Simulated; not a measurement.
Start of a relaxation of an armchair MoS2 nanoribbon, N = 7, bare edges:

```
CELL_PARAMETERS angstrom
     21.00000     0.00000     0.00000
      0.00000    14.50000     0.00000
      0.00000     0.00000     5.50792
ATOMIC_POSITIONS crystal
  S  0.27286 0.39264 0.66667
  Mo 0.27286 0.50000 0.33333
  S  0.27286 0.60736 0.66667
  S  0.34857 0.39264 0.16667
  Mo 0.34857 0.50000 0.83333
  S  0.34857 0.60736 0.16667
  S  0.42429 0.39264 0.66667
  Mo 0.42429 0.50000 0.33333
  S  0.42429 0.60736 0.66667
  S  0.50000 0.39264 0.16667
  Mo 0.50000 0.50000 0.83333
  S  0.50000 0.60736 0.16667
  S  0.57571 0.39264 0.66667
  Mo 0.57571 0.50000 0.33333
  S  0.57571 0.60736 0.66667
  S  0.65143 0.39264 0.16667
  Mo 0.65143 0.50000 0.83333
  S  0.65143 0.60736 0.16667
  S  0.72714 0.39264 0.66667
  Mo 0.72714 0.50000 0.33333
  S  0.72714 0.60736 0.66667
```

Method: PBE (plane waves to 420 eV, PAW). Mesh 1×1×6. No spin polarisation, so a magnetic state wasn't tested. Isolated but for its images some 11 Å away. An idealised model, cut from the flat sheet. Values not marked SOC lack spin–orbit coupling. Fermi–Dirac width 0.02 eV. Atoms and the period are free.

What does it relax into, and how much energy is released?

The free energy falls by 0.710 eV a period.

```
CELL_PARAMETERS angstrom
     21.00000     0.00000     0.00000
      0.00000    14.50000     0.00000
      0.00000     0.00000     5.46035
ATOMIC_POSITIONS crystal
  S  0.26836 0.39281 0.65817
  Mo 0.28058 0.50000 0.35424
  S  0.26836 0.60719 0.65817
  S  0.34880 0.38988 0.16233
  Mo 0.34435 0.50000 0.84110
  S  0.34880 0.61012 0.16233
  S  0.42254 0.39392 0.66793
  Mo 0.42395 0.50000 0.32814
  S  0.42254 0.60608 0.66793
  S  0.50000 0.39185 0.16646
  Mo 0.50000 0.50000 0.83309
  S  0.50000 0.60815 0.16646
  S  0.57746 0.39392 0.66793
  Mo 0.57605 0.50000 0.32814
  S  0.57746 0.60608 0.66793
  S  0.65120 0.38988 0.16233
  Mo 0.65565 0.50000 0.84110
  S  0.65120 0.61012 0.16233
  S  0.73164 0.39281 0.65817
  Mo 0.71942 0.50000 0.35424
  S  0.73164 0.60719 0.65817
```
